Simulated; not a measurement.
Start from YN in the rock salt structure (space group Fm-3m, No. 225; a = 4.8198 Å).

Computed with LDA, PAW, 420 eV (without spin-orbit coupling).

The change: the cell is scaled by 1.0100 in all directions, atoms relaxed at fixed cell.

Problem. What is the hole mass in the strained cell?

Solution. The hole mass (degenerate bands, along [100]) comes out as 0.16, 0.99, 0.99 mₑ (at Γ).

Problem. Estimate the effect on the energy relative to the base.

Solution. The energy grows by 7.0 meV/atom.

The levels and masses belong to the bands next to the band gap. The cells carry an imposed strain or load. Effective masses come from finite differences of ±0.01 Å⁻¹. Stability against distortions was not tested. All final runs are without spin polarisation.
